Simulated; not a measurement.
# CaSe: element substitutions

Take CaSe in the rock salt structure (space group Fm-3m, No. 225; a = 5.868 Å) as the base.

Each row replaces one element on all its sites; cell and atoms are relaxed.

All numbers come from PBEsol, PAW, 420 eV (scalar-relativistic without spin-orbit coupling).

```csv
variant,band gap,volume per atom
base,1.88 eV,25.26 Å³
Ca → Mg,(withheld),20.23 Å³
Ca → K,zero,35.65 Å³
Se → O,3.54 eV,(withheld)
Se → C,zero,17.10 Å³
```

Task: Complete the table.

Result: 
- Ca → Mg, band gap: 1.78 eV
- Se → O, volume per atom: 13.54 Å³

Other magnetic orders, which the real material may have, were not ruled out. Stability against distortions was not tested. As relaxed here, CaC is a hypothetical phase, not in the database extracts checked. For KSe in this form, whether it has been made was not checked. Spin-polarised in the final run: KSe; the other runs are not.
